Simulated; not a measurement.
CsCdCl3 in the ideal cubic perovskite structure was calculated with PBEsol+SOC (PAW). At ambient conditions the compound is a hexagonal perovskite, so this cubic cell is a model structure.

Settings: plane-wave cutoff 520 eV, 8×8×8 k mesh, Fermi–Dirac smearing 0.01 eV, PAW data made under PBE.

Computed points:

```json
[
 {"V (Å³/atom)": "26.469", "E − E_lowest (meV/atom)": "12.71", "P (GPa)": "2.565"},
 {"V (Å³/atom)": "27.032", "E − E_lowest (meV/atom)": "5.41", "P (GPa)": "1.605"},
 {"V (Å³/atom)": "27.595", "E − E_lowest (meV/atom)": "1.30", "P (GPa)": "0.754"},
 {"V (Å³/atom)": "28.158", "E − E_lowest (meV/atom)": "0.00", "P (GPa)": "-0.001"},
 {"V (Å³/atom)": "28.721", "E − E_lowest (meV/atom)": "1.21", "P (GPa)": "-0.671"},
 {"V (Å³/atom)": "29.284", "E − E_lowest (meV/atom)": "4.63", "P (GPa)": "-1.265"},
 {"V (Å³/atom)": "29.847", "E − E_lowest (meV/atom)": "10.02", "P (GPa)": "-1.791"}
]
```

### Question
Estimate the bulk modulus from the pressures at 27.595 and 28.721 Å³/atom, and compare it with a fit to all energies.

### Answer
B = −V dP/dV. Between V = 27.595 and 28.721 Å³/atom, dP/dV = (-0.671 − (0.754))/(28.721 − 27.595) = -1.27 GPa per Å³/atom; at the midpoint 28.158 Å³/atom this gives B ≈ 35.6 GPa. The third-order Birch–Murnaghan fit gives V0 = 28.157 Å³/atom, B0 = 35.5 GPa, B′ = 5.0, which lies within 1 % of that estimate.

Note: the relaxation could not lower the start's symmetry, so the cell can be a saddle point above a distorted one.
